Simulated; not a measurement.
Structures of equal composition on the (000-1) surface of 4H silicon carbide (C plane on top): (√3x√3)R30° Ag adatom at H3; (√3x√3)R30° Ag adatom at T4. The slabs share one bottom face, and each structure is named by its start. These are constructed structures in small cells; real faces may alloy, dewet or reconstruct in larger ones, and not all known structures of the face are among them. Slabs of about 11 Å with all that they carry, Fermi-Dirac smearing of 0.025 eV. Bottom of the slabs: H caps. Relaxed from the named starts with such symmetry as they have, on meshes of like density; energies extrapolated to zero smearing; no spin-orbit coupling, no U. Spin-polarised runs, if any, are marked in brackets, and their order is one that fits the cell; the others ran without spin. Where a second, spin-polarised start was run, the lower counts.

Host crystal: 4H silicon carbide, with a band gap (PBE, scalar-relativistic without spin-orbit coupling).

These are r2SCAN, at the PBE geometry (plane waves to 500 eV, PAW) values and carry that method's errors.

**Question.** Put the candidates in order of energy per 1x1 cell, lowest first, for r2SCAN, at the PBE geometry.

**Answer.** (√3x√3)R30° Ag adatom at H3 (0.000 eV, no gap over 0.04 eV on the mesh), (√3x√3)R30° Ag adatom at T4 (0.046 eV, no gap over 0.04 eV on the mesh)
